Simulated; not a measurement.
Pd: Pd interstitial (started 1.71 Å from the nearest host atom)

Base system: a 12-atom supercell of Pd in the fcc (Cu type) structure (space group Fm-3m, No. 225; a = 3.943 Å) at its relaxed geometry.

It is then changed as follows: a neutral Pd interstitial (started 1.71 Å from the nearest host atom), atoms relaxed at fixed cell, starting from a slightly rattled geometry.

Method: PBE/PAW, spin-orbit coupling left out, earlier PAW set. Settings: 7×5×7 k-points, 0.05 eV Fermi–Dirac smearing.

```json
{
  "pressure": "33.3 GPa (base 0.1 GPa)",
  "largest_displacement_of_a_host_atom_from_its_site_in_the_perfect_cell": "1.12 Å",
  "final_site_of_the_added_atom": "12 Pd at 2.27–3.51 Å"
}
```

In so small a cell the defect repeats every few ångströms: this is an ordered compound, not a dilute defect. The final runs are not spin-polarised. The defect cell is not spin-polarised.
